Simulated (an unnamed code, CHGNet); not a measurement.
For GaAsO4 (P3₁21, No. 152), the machine-learned potential CHGNet-r²SCAN (trained on r²SCAN data) gives:

| Property | Value |
|---|---|
| equilibrium lattice constant a | 4.907 Å |
| lattice parameter c | 11.414 Å |

What does HSE06 in the unnamed code (plane waves, PAW) give for the same quantities?


- lattice constant a: 5.087 Å (rises by 3.7 %)
- lattice parameter c: 11.496 Å (grows by 0.7 %)

Changes are worked out from the printed values.

Unless a cell is named, each level is at its own relaxed cell (CHGNet-r²SCAN 13.22, HSE06 14.31 Å³/atom).

Caveats: the relaxation could not lower the start's symmetry, so the cell can be a saddle point above a distorted one (CHGNet-r²SCAN, HSE06). The unnamed code's density-functional and Hartree–Fock values are scalar-relativistic unless marked +SOC, with PAW data made under PBE.

The unnamed code is an electronic-structure program.
